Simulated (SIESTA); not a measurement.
Worked example: self-consistent single point of WC (P-6m2, 2 atoms in the cell) in SIESTA.

Computed with GGA PBE with spin-orbit coupling, numerical atomic orbitals TZP, PseudoDojo PBE fully relativistic norm-conserving potentials (rewritten from UPF to PSML) (SIESTA).

```xyz
2
Lattice="2.8443 0.0000 0.0000 -1.4221 2.4632 0.0000 0.0000 0.0000 2.7690" Properties=species:S:1:pos:R:3 pbc="T T T"
W      0.0000     0.0000     0.0000
C      1.4221     0.8211     1.3845
```

Reference input (self-consistent single point, DFT, GGA PBE, numerical atomic orbitals TZP, PseudoDojo PBE standard norm-conserving potentials (rewritten from UPF to PSML)): XC.functional = GGA; XC.authors = PBE; potentials = PseudoDojo PBE standard; PAO.BasisSize = TZP; PAO.EnergyShift = 0.01 Ry; MeshCutoff = 350 Ry; kgrid.MonkhorstPack = 9 9 8; OccupationFunction = FD; ElectronicTemperature = 1160.45 K; MaxSCFIterations = 150; SCF.Mixer.Method = Pulay; SCF.Mixer.Weight = 0.1. This run's input differs from it in these lines:

```diff
@@ -1,2 +1,2 @@
-# files in the folder: W.psml C.psml (PseudoDojo PBE standard)
+# files in the folder: W.psml C.psml (PseudoDojo PBE fully relativistic)
 SystemName  WC
@@ -34,2 +34,7 @@
 ElectronicTemperature        1160.45 K
+Spin                         spin-orbit
+%block DM.InitSpin
+  1 0.00 0.00 0.00
+  2 0.00 0.00 0.00
+%endblock DM.InitSpin
```

The program printed (abridged):

```
        iscf     Eharris(eV)        E_KS(eV)     FreeEng(eV)     dDmax    Ef(eV) dHmax(eV)
   scf:    1    -2196.586538    -2224.135586    -2224.139754  0.623557 -2.969572  9.737123
     spin moment: {S} , |S| = {    0.00000    0.00000    0.00000 }     0.00000
   scf:    2    -2229.530931    -2226.993885    -2226.999759  0.032452 -3.288146  7.195156
     spin moment: {S} , |S| = {   -0.00000    0.00000   -0.00000 }     0.00000
   scf:    3    -2230.488653    -2229.809498    -2229.818953  0.076822 -3.827298  0.712208
     spin moment: {S} , |S| = {    0.00000    0.00000   -0.00000 }     0.00000
   [... lines left out ...]
     spin moment: {S} , |S| = {   -0.00000   -0.00000   -0.00000 }     0.00000
   scf:    8    -2229.844541    -2229.844467    -2229.854412  0.000134 -3.980390  0.004500
     spin moment: {S} , |S| = {   -0.00000    0.00000   -0.00000 }     0.00000
   scf:    9    -2229.844547    -2229.844470    -2229.854412  0.000138 -3.980941  0.003610
     spin moment: {S} , |S| = {    0.00000    0.00000    0.00000 }     0.00000
   scf:   10    -2229.844451    -2229.844470    -2229.854413  0.000080 -3.980775  0.000237
     spin moment: {S} , |S| = {   -0.00000   -0.00000    0.00000 }     0.00000
SCF Convergence by DM+H criterion
max |DM_out - DM_in|         :     0.0000798346
max |H_out - H_in|      (eV) :     0.0002368637
SCF cycle converged after 10 iterations

Using DM_out to compute the final energy and forces

siesta: E_KS(eV) =            -2229.8445

siesta: E_KS - E_eggbox =     -2229.8445

siesta: Atomic forces (eV/Ang):
     1   -0.000010    0.000009   -0.000000
     2    0.000010   -0.000009    0.000000
   Tot    0.000000   -0.000000    0.000000
   Max    0.000010
   Res    0.000008    sqrt( Sum f_i^2 / 3N )
   Max    0.000010    constrained

Stress tensor Voigt[x,y,z,yz,xz,xy] (kbar):     -319.41     -319.34     -384.79        0.00       -0.00        0.06
(Free)E + p*V (eV/cell)    -2225.7233
Target enthalpy (eV/cell)    -2229.8544

siesta: Program's energy decomposition (eV):
siesta: Enl(+so)=       336.550639
   [... lines left out ...]
siesta: FreeEng =     -2229.854413
   [... lines left out ...]
siesta:    -0.199358    0.000037    0.000000
siesta:     0.000037   -0.199316    0.000000
siesta:    -0.000000    0.000000   -0.240166

siesta: Cell volume =         19.399709 Ang**3

siesta: Pressure (static):
siesta:                Solid            Molecule  Units
siesta:           0.00231928          0.00231928  Ry/Bohr**3
siesta:           0.21294661          0.21294649  eV/Ang**3
siesta:         341.17807691        341.17788833  kBar
```

The run converged in 10 iterations. Against the reference run the pressure goes from 40.70 to 34.12 GPa. The potentials, and with them the atomic orbitals generated from them, changed together with the spin-orbit coupling, so this shift can't be put down to the coupling alone.

The starting cell comes from a database of computed structures (which also holds hypothetical and non-ambient phases and stackings), without a prior relaxation at this level. Its lattice was rescaled by a random factor within 2.5 % of one. Values carry the incompleteness of an atom-centred basis. With a pressure of about 34 GPa the cell is away from its equilibrium volume at this level.

Cost on one core of a shared machine: roughly 5 min.
